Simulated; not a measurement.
For PtC (model structure, F-43m, No. 216, 2 atoms in the cell), LDA (PAW) gives:

equilibrium lattice constant a: 4.640 Å
cohesive energy: 7.13 eV/atom (against free atoms, Pt and C each with two unpaired electrons)

Task: What does r²SCAN+rVV10 (plane waves, PAW) give for the same quantities, if the free Pt atom is taken without a spin moment?

Result: 
- lattice constant a: 4.683 Å (goes up by 0.9 %)
- cohesive energy: 6.01 eV/atom (falls by 1.12 eV/atom; this includes the change of the Pt atom's state from a triplet, its true ground state, to one without a moment)

Changes are worked out from the printed values.

Unless a cell is named, each level is at its own relaxed cell (LDA 12.49, r²SCAN+rVV10 12.84 Å³/atom).

Levels without +SOC leave out spin–orbit coupling, which shifts energies and cells of such heavy elements.

The program's density-functional and Hartree–Fock values are scalar-relativistic unless marked +SOC, with PAW data made under PBE.

A model structure was made by putting elements into a prototype or built by hand; it is no filed structure, need not be a known phase, and can be a saddle point held by its symmetry.
